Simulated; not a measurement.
# RhSi2 (model structure, started from the C49 type, Cmcm, No. 63, 6 atoms in the cell): enthalpy of formation by level of theory

No measured value is used here.

```csv
level (code),value (eV/atom)
PBE,-0.237
PBEsol,-0.325
PBE-D3(BJ),-0.334
```

Each level is taken at its own relaxed cell. The program's density-functional and Hartree–Fock values are scalar-relativistic unless marked +SOC, with PAW data made under PBE.

A model structure was made by putting elements into a prototype or built by hand; it is no filed structure, need not be a known phase, and can be a saddle point held by its symmetry.

The program is a first-principles code.
